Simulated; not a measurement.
Consider this model of amorphous Zn32O20N8.

```xyz
60
Lattice="9.6925 -0.0196 0.3159 -0.0196 9.2332 -0.1665 0.3159 -0.1665 8.7792" Properties=species:S:1:pos:R:3 pbc="T T T"
Zn     1.1173     0.5641     4.0637
Zn     3.1811     3.8222     7.0870
Zn     0.2475     7.1160     1.6800
Zn     9.5642     4.7442     8.6818
Zn     2.9670     4.8669     1.2698
Zn     4.0046     0.1904     3.4100
Zn     8.6928     2.4723     5.5440
Zn     0.6199     2.0424     7.9556
Zn     4.9419     0.4229     0.3012
Zn     5.0469     8.1322     5.6067
Zn     2.3075     1.8889     1.0768
Zn     4.9790     6.3854     8.1422
Zn     6.9994     1.1462     7.3108
Zn     5.5767     2.7354     4.8124
Zn     4.8289     5.5050     4.5415
Zn     2.7966     6.9333     3.2159
Zn     9.7091     3.4332     2.6873
Zn     7.3202     6.9979     0.4713
Zn     6.0622     7.7435     2.6646
Zn     2.0054     6.6034     6.6007
Zn     5.3437     2.8125     2.0530
Zn     8.6298     0.4603     2.1154
Zn     9.7294     8.5546     7.5022
Zn     3.0079     0.6007     6.6038
Zn     9.6379     7.0835     4.7037
Zn     6.2966     3.7099     8.0413
Zn     2.6648     2.8523     4.1177
Zn     7.5089     6.0118     6.3323
Zn     2.3923     8.0542     0.2882
Zn     7.8658     8.9631     4.6336
Zn     0.6868     4.5317     5.0555
Zn     7.5410     5.3165     3.0992
O      3.2838     3.2254     2.1927
O      5.9425     4.3013     3.2901
O      8.5441     5.3823     4.8093
O      5.5432     7.7715     0.5907
O      8.3907     7.8345     6.2038
O      2.5571     2.1480     7.8818
O      7.6955     5.1803     8.1671
O      4.4919     4.5420     8.4373
O      1.2639     4.7671     7.0386
O      1.6942     6.2252     4.7085
O      3.9499     3.8813     5.2803
O      0.2101     1.9303     1.1211
O      5.5803     6.3213     6.2886
O      6.0027     2.1755     0.3076
O      6.9133     2.8896     6.2227
O      5.2313     0.2728     7.0581
O      8.9815     1.2236     7.1942
O      8.8358     8.1378     0.5888
O      3.3570     0.2896     1.4447
O      9.0765     5.0796     1.8349
N      0.5321     2.8107     4.1084
N      6.8839     0.5274     3.3093
N      9.5536     8.5683     3.4135
N      5.7489     1.3118     3.3809
N      4.5390     7.4378     3.8644
N      2.1241     6.5465     1.4602
N      2.8356     0.9901     4.7237
N      2.0316     8.3451     7.3351
```

These are PBE, scalar-relativistic without spin-orbit coupling (plane waves to 420 eV, PAW) values and carry that method's errors.

It comes from a melt-quench run on a machine-learned potential (CHGNet), relaxed afterwards by DFT. O and N atoms were pushed apart under 1.9 Å during the dynamics, to hinder bonds among them. The hot cell started wider than the set density and was brought back towards it in steps. It is the lowest in DFT energy of 8 quenches. It is a model cell: composition and starting density were chosen by hand, and all elements were melted together. No dispersion term was used. A short ab initio anneal came between quench and relaxation. Its density started from a set value of 5.34 and ended at 5.34 g/cm³. Cooling (nominally 400 K/ps over its main leg) ran many orders faster than in experiment, which tends to leave more defects and strain. A cell of this size samples the disorder only roughly. The volume was held where the preparation left it and the shape relaxed, at a PBE pressure of 1.8 GPa. Stress components on the final sampling reach 2.0 GPa. On a 2×2×2 Γ-centred mesh force components of up to 0.55 eV/Å stay, since the relaxation ran on the zone centre alone.

Bonds are counted up to Zn-Zn 2.68 Å, Zn-O 2.42 Å, Zn-N 2.48 Å, O-O 1.58 Å, O-N 1.64 Å, N-N 1.70 Å. Two cations that share two anions don't count as bonded, nor two that share one unless they lie closer than Zn-Zn 2.61 Å.

### Question
Give the coordination numbers, mean bond lengths and angles.

### Answer

```json
{
 "Mean coordination of Zn by anions": "3.53 (15 with 3, 17 with 4)",
 "Mean coordination of O": "4.00 (20 with 4)",
 "Mean coordination of N": "4.38 (5 with 4, 3 with 5)",
 "Mean Zn-O bond": "2.016 Å (spread 0.073 Å, 80 counted)",
 "Mean Zn-N bond": "2.005 Å (spread 0.103 Å, 33 counted)",
 "Mean N-N bond": "1.382 Å (spread 0.000 Å, 1 counted)",
 "Bond angle at Zn": "mean 111.7°, spread 16.2°",
 "Bond angle at O": "mean 108.9°, spread 16.8°",
 "Bond angle at N": "mean 107.4°, spread 19.7°"
}
```

### Question
List the pairs of like atoms that count as bonded by the rules above.

### Answer
N54-N56 (1.38 Å).

### Question
What Bader charges do the atoms carry, from a run on the zone centre alone?

### Answer
Means (range): Zn +1.06 e (+0.71 to +1.21), O -1.20 e (-1.23 to -1.18), N -1.24 e (-1.43 to -0.77).
| atom | charge (e) |
|---|---|
| Zn1 | +0.93 |
| Zn2 | +1.19 |
| Zn3 | +1.05 |
| Zn4 | +1.08 |
| Zn5 | +1.06 |
| Zn6 | +1.03 |
| Zn7 | +1.00 |
| Zn8 | +1.07 |
| Zn9 | +1.18 |
| Zn10 | +1.05 |
| Zn11 | +1.17 |
| Zn12 | +1.09 |
| Zn13 | +1.16 |
| Zn14 | +1.15 |
| Zn15 | +1.15 |
| Zn16 | +1.00 |
| Zn17 | +1.04 |
| Zn18 | +1.04 |
| Zn19 | +0.71 |
| Zn20 | +0.98 |
| Zn21 | +1.17 |
| Zn22 | +1.11 |
| Zn23 | +1.11 |
| Zn24 | +1.08 |
| Zn25 | +1.07 |
| Zn26 | +1.21 |
| Zn27 | +1.08 |
| Zn28 | +1.19 |
| Zn29 | +0.97 |
| Zn30 | +0.84 |
| Zn31 | +1.07 |
| Zn32 | +0.98 |
| O33 | -1.21 |
| O34 | -1.19 |
| O35 | -1.22 |
| O36 | -1.18 |
| O37 | -1.21 |
| O38 | -1.21 |
| O39 | -1.21 |
| O40 | -1.21 |
| O41 | -1.20 |
| O42 | -1.21 |
| O43 | -1.20 |
| O44 | -1.21 |
| O45 | -1.22 |
| O46 | -1.23 |
| O47 | -1.20 |
| O48 | -1.19 |
| O49 | -1.19 |
| O50 | -1.21 |
| O51 | -1.21 |
| O52 | -1.19 |
| N53 | -1.37 |
| N54 | -0.77 |
| N55 | -1.43 |
| N56 | -0.83 |
| N57 | -1.41 |
| N58 | -1.37 |
| N59 | -1.38 |
| N60 | -1.36 |
